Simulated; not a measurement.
The parent structure is VN in the rock salt structure (space group Fm-3m, No. 225; relaxed with 0.1 eV smearing).

```yaml
crystal:
  lattice:
    - [0.00000, 2.05910, 2.05910]
    - [2.05910, 0.00000, 2.05910]
    - [2.05910, 2.05910, 0.00000]
  atoms:
    - { symbol: N, position: [0.00000, 0.00000, 0.00000] }
    - { symbol: V, position: [0.50000, 0.50000, 0.50000] }
```

Cartesian axes are those of the cell as printed.

Level of theory: PBE (plane waves to 420 eV, PAW, spin-orbit coupling left out), earlier PAW set.

Now apply this change: uniaxial strain ε_yy = +2.55 %, all other strain components held at zero, atoms relaxed at fixed cell.

Predict the stress tensor and what it implies for the stiffness.

Stress of the strained cell less that of the base (GPa, compression positive):
```
   -4.0     0.0     0.0
    0.0   -13.2     0.0
    0.0     0.0    -4.0
```

Then −Δσ_ii/ε with ε = 0.0255 gives secant stiffness values (nonlinear terms included at this strain): C22 ≈ 518 GPa, C12 ≈ 155 GPa and C23 ≈ 155 GPa.

As a check, the harmonic strain energy −½ V₀ Δσ:ε is 9.2 meV/atom; the computed energy rise is 9.7 meV/atom.

Stability against distortions was not tested. All final runs are without spin polarisation.

The program is a first-principles code.
